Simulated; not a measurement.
Take Pt in the fcc (Cu type) structure (space group Fm-3m, No. 225; a = 3.972 Å; relaxed with 0.1 eV smearing) as the base. Axes: x, y, z lie along the cube axes.

Level of theory: PBE (PAW, no spin-orbit coupling).

Base values:

The shortest interatomic distance is 2.809 Å and the band gap is zero.

Now apply this change: the cell is stretched by 1.00 % along z with no lateral relaxation; the atoms relax in the strained cell.

Question: How does this affect the stress?

Answer: The stress (xx, yy, zz, yz, xz, xy; compression positive) comes out as (-2.1, -2.1, -3.0, 0.0, 0.0, 0.0) GPa.

Question: What does the calculation give for the energy relative to the base after the change?

Answer: The energy grows by 1.5 meV/atom.

Question: What happens to the shortest interatomic distance?

Answer: The shortest interatomic distance remains 2.809 Å.

Question: What does the calculation give for the band gap after the change?

Answer: The band gap stays zero.

Stability against distortions was not tested. All final runs are without spin polarisation.
